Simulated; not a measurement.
```
CELL_PARAMETERS angstrom
      5.02095     0.00038     0.04244
     -2.51031     4.34788    -0.07894
      0.68981    -0.43427    29.84612
ATOMIC_POSITIONS crystal
  Si 0.21785 0.58263 0.03299
  Si 0.65404 0.68254 0.15342
  Si 0.62425 0.15481 0.09233
  O  0.72323 0.00201 0.13080
  O  0.90200 0.31164 0.05528
  O  0.54830 0.41311 0.11386
  O  0.31868 0.88479 0.06701
  Si 0.12336 0.64257 0.21498
  Si 0.63750 0.71123 0.33846
  Si 0.59535 0.17722 0.27677
  O  0.37912 0.57492 0.19045
  O  0.70109 0.02112 0.31357
  O  0.86647 0.33087 0.23857
  O  0.96728 0.74056 0.17636
  O  0.52876 0.43457 0.30044
  O  0.28188 0.92120 0.25189
  Si 0.11569 0.68950 0.40025
  Si 0.76662 0.79644 0.51622
  Si 0.58469 0.22135 0.46278
  O  0.36909 0.61569 0.37635
  O  0.67759 0.04688 0.49833
  O  0.86346 0.38499 0.42574
  O  0.95468 0.77668 0.36099
  O  0.51668 0.47278 0.48915
  O  0.27741 0.98121 0.43502
  Al 0.39482 0.48239 0.62265
  Al 0.11739 0.82697 0.56783
  Al 0.74507 0.17180 0.61196
  Al 0.06408 0.83076 0.68200
  O  0.09424 0.48437 0.58472
  O  0.71958 0.81614 0.57681
  O  0.03467 0.15580 0.65326
  O  0.73345 0.47690 0.65389
  O  0.43402 0.85525 0.65404
  O  0.42636 0.18006 0.58507
  Al 0.05261 0.84612 0.77208
  Al 0.72641 0.16305 0.70006
  Al 0.38921 0.50962 0.75283
  Al 0.71487 0.18961 0.82549
  O  0.75683 0.84006 0.72658
  O  0.36223 0.14136 0.72577
  O  0.68719 0.51558 0.79766
  O  0.38536 0.82238 0.79771
  O  0.08048 0.21512 0.79785
  O  0.05786 0.53263 0.72576
  Al 0.70815 0.20660 0.91347
  Al 0.37976 0.52571 0.84229
  Al 0.04119 0.87057 0.90406
  Al 0.37183 0.54497 0.94935
  O  0.40467 0.19920 0.87026
  O  0.01814 0.50538 0.87016
  O  0.36302 0.88575 0.94094
  O  0.03032 0.19316 0.94073
  O  0.72365 0.55260 0.94198
  O  0.70999 0.88881 0.87019
```

The first 25 atoms are the substrate (SiO2-q), the rest the film (Al2O3-a).

Values marked by level come from PBE (plane waves to 420 eV, PAW); HSE06 (plane waves to 420 eV, PAW). Geometries and values that name no level are of the first. Scalar-relativistic, without spin–orbit coupling; PBE gaps are too small against experiment. Its k-point mesh 5×5×1, Fermi–Dirac width 0.05 eV. HSE06 ran on meshes of its own (4×4×4, 4×4×2); its edges and gaps are taken over the mesh and over extra points off it, mostly where PBE has its edges.

### Question
Describe the bonding at the interfaces and give the band alignment.

### Answer
A periodic stack without vacuum, corundum (0 0 1) on alpha quartz (0 0 1) (film strained to the substrate, started from cuts of the bulks and a machine-learned relaxation): substrate slab Si9O16, film Al12O18, surface cells [[1, 0], [0, 1]] and [[1, 0], [0, 1]], film strained by +4.4 and +4.4 %, outermost planes Si/Si and Al/Al as cut, which need not be the usual terminations and can put a slab off its formula.
```
Property                                                                                                                                         Value
-----------------------------------------------------------------------------------------------------------------------------  -----------------------
interface area                                                                                                                                 21.8 Å²
period                                                                                                                                         29.83 Å
gaps between the outermost planes at the two interfaces                                                                                1.54 and 2.49 Å
Al–Si contacts across the interfaces within 1.22 times the sum of covalent radii                                                        2, mean 2.47 Å
O–Si contacts across the interfaces within 1.22 times the sum of covalent radii                                                         1, mean 1.82 Å
PBE gap of the stack on the mesh, by band count                                                                                                1.84 eV
Fermi level over the substrate's valence edge (PBE)                                                                                           +3.73 eV
valence offset, film less substrate (PBE, at the middle of a substrate layer that carries a field)                                            +1.91 eV
conduction offset (PBE, at the middle of a substrate layer that carries a field)                                                              +0.79 eV
valence offset, film less substrate (HSE06 edges on the PBE line-up, at the middle of a substrate layer that carries a field)                 +1.99 eV
conduction offset (HSE06 edges on the PBE line-up, at the middle of a substrate layer that carries a field)                                   +0.79 eV
spin-polarised check at this geometry                                                                                          falls back to no moment
slope of the mean potential energy in the substrate                                                                                    +10.2 MV/cm × e
```
